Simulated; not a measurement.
## The (0001) surface of corundum in its 1x1 cell (cut with top plane Al, bottom plane Al), relaxed from an ideal cut (the real face may reconstruct), outermost plane spacing 0.49 Å in the ideal cut (one of several cuts of this face), with 2 Al a cell over the bulk's ratio, from a spin-polarised start

The numbers are results of PBE (plane waves to 420 eV, PAW), not measurements.

Model: 27-atom slab, Al12O15, 11.4 Å thick at the start, 6x6x1 mesh, Fermi-Dirac 0.025 eV, dipole correction, all atoms relaxed; held to the start's symmetry, so lower structures may exist; spin-polarised from one start with parallel moments (other orders not tried), no spin-orbit, no U. The slab shows no gap over 0.04 eV on its mesh. The starting moment vanished.

```
Quantity                                                                                   Value
-------------------------------------------------------------------  ---------------------------
ionisation potential (bulk valence edge below the top vacuum level)                      8.69 eV
energy released by relaxation                                                           0.099 eV
cost                                                                 very roughly 7 core-minutes
```
